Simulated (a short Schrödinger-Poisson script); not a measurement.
Stack: gated Al0.25Ga0.75N/GaN polarisation-induced gas, at 20 K.

```csv
layer,material,thickness (nm),Na (cm⁻³)
1,Al0.25Ga0.75N,10,-
2,GaN,6000,9e14
```

The device is made up for the run: typed textbook-type constants, with dimensions and the other settings drawn at random. Al0.25Ga0.75N: permittivity 9.35, conduction-band edge (eV) 0.336, gap (eV) 3.91, electron mass (mₑ) 0.23, Nv at 300 K (cm⁻³) 4.6e19. GaN: permittivity 9.5, conduction-band edge (eV) 0, gap (eV) 3.43, Nv at 300 K (cm⁻³) 4.6e19.

Channel valleys (confinement mass, in-plane density-of-states mass, number): Γ 0.2, 0.2, 1. At the gate the conduction-band edge of layer 1 lies 1.17 eV − eVg above the Fermi level of the channel; the field vanishes at the back. Sheet of polarisation charge: +1.2e13 e/cm² at 10 nm from the gate. The barrier under the gate holds no holes. Gaps are held at their typed values at every temperature. Mesh 0.08 nm at interfaces.

From a short Schrödinger-Poisson script (our own, NumPy): 1D Poisson equation in equilibrium, electrons quantum, Hartree (BenDaniel-Duke, 40 states a valley, the channel's in-plane mass for all, wave functions free to enter the barrier), parabolic valleys, classical holes, full ionisation, no traps, pinning or gate leakage.

The same stack at other levels of the model or other numerical settings:

```json
[
 {"run": "base", "sheet density of all electrons at Vg = 0.5 V (cm⁻²)": "8.54e12", "sheet density of all electrons at Vg = -1 V (cm⁻²)": "1.72e12", "capacitance at Vg = 0.5 V (μF/cm²)": "0.760", "centroid of the channel electrons at Vg = 0.5 V (nm)": "1.85", "rough cost against the base": "about 1"},
 {"run": "electrons treated as classical, Boltzmann", "sheet density of all electrons at Vg = 0.5 V (cm⁻²)": "[?]", "sheet density of all electrons at Vg = -1 V (cm⁻²)": "2.25e12", "capacitance at Vg = 0.5 V (μF/cm²)": "[?]", "centroid of the channel electrons at Vg = 0.5 V (nm)": "0.13", "rough cost against the base": "0.02"},
 {"run": "electrons treated as classical, Fermi-Dirac", "sheet density of all electrons at Vg = 0.5 V (cm⁻²)": "8.59e12", "sheet density of all electrons at Vg = -1 V (cm⁻²)": "1.87e12", "capacitance at Vg = 0.5 V (μF/cm²)": "0.730", "centroid of the channel electrons at Vg = 0.5 V (nm)": "[?]", "rough cost against the base": "0.09"},
 {"run": "electrons treated as quantum, Hartree plus LDA exchange-correlation", "sheet density of all electrons at Vg = 0.5 V (cm⁻²)": "8.74e12", "sheet density of all electrons at Vg = -1 V (cm⁻²)": "1.84e12", "capacitance at Vg = 0.5 V (μF/cm²)": "0.766", "centroid of the channel electrons at Vg = 0.5 V (nm)": "1.64", "rough cost against the base": "2"},
 {"run": "mesh six times as coarse", "sheet density of all electrons at Vg = 0.5 V (cm⁻²)": "8.54e12", "sheet density of all electrons at Vg = -1 V (cm⁻²)": "1.72e12", "capacitance at Vg = 0.5 V (μF/cm²)": "0.761", "centroid of the channel electrons at Vg = 0.5 V (nm)": "1.79", "rough cost against the base": "0.2"},
 {"run": "one subband a valley", "sheet density of all electrons at Vg = 0.5 V (cm⁻²)": "8.51e12", "sheet density of all electrons at Vg = -1 V (cm⁻²)": "1.72e12", "capacitance at Vg = 0.5 V (μF/cm²)": "0.754", "centroid of the channel electrons at Vg = 0.5 V (nm)": "1.63", "rough cost against the base": "0.3"}
]
```

Task: What belongs in the gaps?

Result: 
- electrons treated as classical, Fermi-Dirac, centroid of the channel electrons at Vg = 0.5 V (nm): 1.56
- electrons treated as classical, Boltzmann, sheet density of all electrons at Vg = 0.5 V (cm⁻²): 9.92e12
- electrons treated as classical, Boltzmann, capacitance at Vg = 0.5 V (μF/cm²): 0.821

The classical rows ignore confinement, and Boltzmann statistics overrate the density once the band edge passes the Fermi level.
